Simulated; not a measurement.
Band offset of AlP/GaP (111) on AlP by the potential line-up, from a (111) superlattice of 8 double layers of AlP and 10 of GaP (both in the zinc blende type), in-plane lattice that of AlP; the cell holds Al8P18Ga10. Offsets are the edge of GaP less that of AlP.

Methods: PBE (plane waves to 420 eV, PAW); HSE06 (plane waves to 420 eV, PAW). Geometries and values that name no level are of the first. Scalar-relativistic, without spin–orbit coupling; PBE gaps are too small against experiment. Its k-point mesh 9×9×1, Fermi–Dirac width 0.01 eV. HSE06 ran on meshes of its own (6×6×2); its edges and gaps are taken over the mesh and over extra points off it, mostly where PBE has its edges.

| quantity (eV) | AlP | GaP |
|---|---|---|
| valence edge over the bulk's mean potential (HSE06) | 2.184 | 2.926 |
| conduction edge over the same (HSE06) | 4.502 | 5.273 |

In the superlattice the mean electrostatic potential energy in GaP lies -0.211 eV against that in AlP (PBE).

Question: Work out the offsets and the type of alignment.

Answer: Valence: 2.926 − (2.184) + (-0.211) = +0.531 eV. Conduction: 5.273 − (4.502) + (-0.211) = +0.560 eV. The junction is type II (staggered).
